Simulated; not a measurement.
(AlP)2/(GaAs)4 wurtzite (11-20) superlattice on GaAs (AlP and GaAs held in this type, which need not be the stable form)

A (11-20) superlattice of 2 layers of AlP and 4 of GaAs (both in the wurtzite type), in-plane lattice that of GaAs; the cell holds Al4P4Ga8As8 (AlP and GaAs held in this type, which need not be the stable form).

All values below come from PBE (plane waves to 420 eV, PAW). Scalar-relativistic, without spin–orbit coupling; PBE gaps are too small against experiment. Its k-point mesh 5×5×3, Fermi–Dirac width 0.01 eV.

The period is 11.89 Å, the in-plane lattice vector is 7.013 Å and the PBE gap of the superlattice over the mesh and listed points off it is 0.82 eV.

```yaml
crystal:
  lattice:
    - [7.01270, 0.00000, 0.00000]
    - [0.00000, 6.67414, 0.00000]
    - [0.00000, 0.00000, 11.88784]
  atoms:
    - { symbol: Al, position: [0.99452, 0.00854, 0.00257] }
    - { symbol: P, position: [0.99413, 0.37530, 0.00054] }
    - { symbol: Al, position: [0.67215, 0.50854, 0.00257] }
    - { symbol: P, position: [0.67253, 0.87530, 0.00054] }
    - { symbol: Al, position: [0.49452, 0.00854, 0.15630] }
    - { symbol: P, position: [0.49413, 0.37530, 0.15832] }
    - { symbol: Al, position: [0.17215, 0.50854, 0.15630] }
    - { symbol: P, position: [0.17253, 0.87530, 0.15832] }
    - { symbol: Ga, position: [0.00524, 0.99747, 0.32167] }
    - { symbol: As, position: [0.99905, 0.37468, 0.32276] }
    - { symbol: Ga, position: [0.66143, 0.49747, 0.32167] }
    - { symbol: As, position: [0.66762, 0.87468, 0.32276] }
    - { symbol: Ga, position: [0.50237, 0.99869, 0.49451] }
    - { symbol: As, position: [0.49853, 0.37332, 0.49378] }
    - { symbol: Ga, position: [0.16429, 0.49869, 0.49451] }
    - { symbol: As, position: [0.16814, 0.87332, 0.49378] }
    - { symbol: Ga, position: [0.00237, 0.99869, 0.66435] }
    - { symbol: As, position: [0.99853, 0.37332, 0.66509] }
    - { symbol: Ga, position: [0.66429, 0.49869, 0.66435] }
    - { symbol: As, position: [0.66814, 0.87332, 0.66509] }
    - { symbol: Ga, position: [0.50524, 0.99747, 0.83720] }
    - { symbol: As, position: [0.49905, 0.37468, 0.83611] }
    - { symbol: Ga, position: [0.16143, 0.49747, 0.83720] }
    - { symbol: As, position: [0.16762, 0.87468, 0.83611] }
```
